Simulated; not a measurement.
## Response to strain in K2S

The reference is K$_{2}$S in the anti-fluorite structure (space group Fm-3m, No. 225).

```xyz
3
Lattice="0.0000 3.7310 3.7310 3.7310 0.0000 3.7310 3.7310 3.7310 0.0000" Properties=species:S:1:pos:R:3 pbc="T T T"
K      1.8655     1.8655     1.8655
K      5.5965     5.5965     5.5965
S      0.0000     0.0000     0.0000
```

Cartesian axes are those of the cell as printed.

Strains are applied to the cell and any free atomic positions relax; under biaxial strain the out-of-plane vector relaxes too.

All numbers come from DFT with PBE, PAW potentials and a 420 eV plane-wave cutoff, no SOC.

Notes on the quantities. energy relative to the base: free energy F.

```csv
"biaxial strain, plane normal [111], relaxed out of plane (%)",energy relative to the base (meV/atom)
0,0.0
0.42,0.1
0.83,0.4
1.25,?
1.67,1.8
2.08,2.8
2.5,4.0
```

### Question
Fit ΔE = Aε² + Bε³ (ε in %) to the rows shown and predict the withheld row.

### Answer
Least squares on the printed values gives A = 0.644 and B = -0.00092 meV/atom (largest residual 0.0 meV/atom); this predicts 1.0 meV/atom, and the run gives 1.0 meV/atom, in agreement.

No phonon test of stability was made.
